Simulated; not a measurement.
Li3P (P6_3/mmc), PBEsol, rigid bands. Band gap 0.60 eV, N_c = 7.75e18 cm⁻³ and N_v = 7.40e19 cm⁻³ at 300 K, conductivity masses along y (a = (4.20, 0.00, 0.00) Å; b = (-2.10, 3.64, 0.00) Å; c = (0.00, 0.00, 7.51) Å) of 0.345 mₑ (electrons) and 0.833 mₑ (holes). Take k_BT = 0.02585 eV.

Find the intrinsic carrier density and the intrinsic Fermi level.

n_i = √(N_c N_v) exp(−E_g/2k_BT) = 2.39e19 × exp(−11.60) = 2.2e14 cm⁻³. The level lies (k_BT/2) ln(N_v/N_c) = 29 meV from mid-gap (positive towards the conduction band). Each 0.1 eV added to the gap lowers n_i by a factor of 6.9.

What thermal injection velocity √(2k_BT/πm) limits a ballistic channel along the direction named?

9.16e6 cm/s for electrons and 5.89e6 cm/s for holes, a ratio of √(m_h/m_e) = 1.55, for dilute carriers.

What built-in voltage has an abrupt junction with N_A = 1e16 and N_D = 1e17 cm⁻³, all dopants ionised?

V_bi = E_g/e − (k_BT/e) ln(N_c N_v/(N_A N_D)) = 0.60 − 0.02585 × 13.26 = 0.26 V, for the computed gap.

Rigid bands with the computed gap; masses take one relaxation time for all states. Spin-orbit coupling is left out; where it splits the top of the valence band, N_v and the p-type Seebeck coefficient come out somewhat high without it.

Formula and space group known from diffraction (Crystallography Open Database), not checked to be the room-temperature form: Li3P (P6_3/mmc).
